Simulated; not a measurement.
SiC at 2250 K

System: SiC (zinc blende; 3C polytype), cell Si32C32, begun in the crystal structure [in the run: it stayed crystalline; mean temperature 2171 K (target 2250 K); density 3.04 g/cm³, volume +6 % from the start crystal's; mean pressure -0.5 GPa against a target of 0].

The numbers are results of PBE (plane waves, PAW), not measurements.

```
Item                                                               Result
-----------------  ------------------------------------------------------
number of atoms                                                        64
time step                                   1.0 fs; target pressure 0 GPa
sampled time       2.5 ps (NVE); in preparation the cell's shape was held
plane-wave cutoff                                                  420 eV
k-points                                                           Γ only
Fermi-Dirac width                                                0.194 eV
spin                                not polarised; no spin-orbit coupling
```

```json
{
  "mean_temperature": "2171 ± 2 K",
  "mean_pressure": "-0.50 ± 0.10 GPa",
  "volume_per_atom": "11.0 Å³",
  "density": "3.04 g/cm³",
  "first peak of g(C-C)": "3.13 Å, height 5.4",
  "first peak of g(C-Si)": "1.90 Å, height 6.9",
  "first minimum of g(C-Si)": "near 2.8 Å (within a stretch where g is nil)",
  "first peak of g(Si-Si)": "3.13 Å, height 5.5",
  "coordination of C (bonds up to C-Si 2.78 Å)": "4.00 (4-fold 100 %)",
  "coordination of Si (bonds up to C-Si 2.78 Å)": "4.00 (4-fold 100 %)",
  "Si-C-Si angle": "mean 109°, spread 7°, most frequent near 110°",
  "C-Si-C angle": "mean 109°, spread 7°, most frequent near 110°",
  "state": "no diffusion is seen within 2.5 ps, and the crystal keeps its order",
  "mean vibrational (phonon) frequency": "16.3 THz",
  "list of vibrational (phonon) peaks (above a quarter of the tallest; of peaks within two resolution widths the taller alone)": "7.9, 10.7, 13.5, 20.0, 22.8 THz (resolution 0.8 THz)"
}
```

Preparation at the same level, by Langevin dynamics: warm 0.04 ps, from 4500 K down to 2250 K; settle 0.58 ps at 2250 K, volume free; hold 0.10 ps at 2250 K. The cell wasn't fully relaxed to the target pressure: the run's mean is -0.5 GPa. A crystal that survives a few picoseconds in a small periodic cell needn't be the stable phase at this temperature. On the run's last frame a denser k-mesh moved the forces by 0.083 eV/Å rms, the static pressure by 0.02 GPa and the free energy by -59 meV/atom, which is about how far such values are converged. Warnings of the run: stress scf threshold loose, symmetry auto disabled.

Averages come from a short run of a small periodic cell. Such a cell holds only a few phonon wavevectors, so the listed vibrational peaks partly reflect its size and needn't all be peaks of the bulk crystal's phonon density of states.
